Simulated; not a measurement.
Consider a 20-atom cell of (Li,Mg)(Nb,Ti)O3 started in the LiNbO3 type structure, site fractions Li 0.500, Mg 0.500, Nb 0.500, Ti 0.500, short-range order -1.00 in the first shell of the mixed sites (0 is random, a negative value favours unlike neighbours), space group R3 at the end, an ordered arrangement that its symmetry holds. Its start:

```xyz
20
Lattice="2.5948 -4.4943 0.0000 2.5948 1.4981 4.6556 -5.1896 -2.9962 4.6556" Properties=species:S:1:pos:R:3 pbc="T T T"
Mg    -2.5948    -1.4981     5.3058
Mg     2.5948    -1.4981     5.3058
Li     0.0000     0.0000     3.0382
Li     0.0000    -2.9962     7.6938
Nb     0.0000     0.0000     0.0256
Nb     0.0000    -2.9962     4.6812
Ti    -2.5948    -1.4981     2.3068
Ti     2.5948    -1.4981     2.3068
O     -0.6250    -4.5766     3.8169
O      1.9698    -0.0823     3.8169
O     -1.0562    -1.6647     3.8169
O     -1.0562    -4.6609     8.4725
O     -3.5084    -2.7472     3.8169
O      1.6812    -2.7472     3.8169
O      0.9322    -4.3347     6.1215
O      0.9322    -1.3385     1.4659
O      0.6931    -1.5196     6.1215
O     -1.9017    -6.0139     6.1215
O      0.9695    -4.6323     1.4659
O     -1.6253    -3.1342     6.1215
```

Values marked by level come from PBE (plane waves to 420 eV, PAW); HSE06 (plane waves to 420 eV, PAW). Geometries and values that name no level are of the first. Scalar-relativistic, without spin–orbit coupling; the runs are not spin-polarised; PBE gaps are too small against experiment. Its k-point mesh 4×4×3, Fermi–Dirac width 0.01 eV. HSE06 ran on meshes of its own (3×3×2); its edges and gaps are taken over the mesh and over extra points off it, mostly where PBE has its edges.

Q: Predict the alloy's volume, bond lengths and gap.

A: The volume per atom comes out as 10.74 Å³. The Mg–O bonds is 2.115 Å on average, from 2.060 to 2.171 (12) and the Li–O bonds is 2.185 Å on average, from 2.111 to 2.259 (12). The Nb–O bonds comes out as 2.025 Å on average, from 1.885 to 2.165 (12) and the O–Ti bonds comes out as 2.011 Å on average, from 1.859 to 2.163 (12). The PBE gap over the mesh and listed points off it is 3.42 eV and the HSE06 gap (3×3×2 mesh) is 4.94 eV.
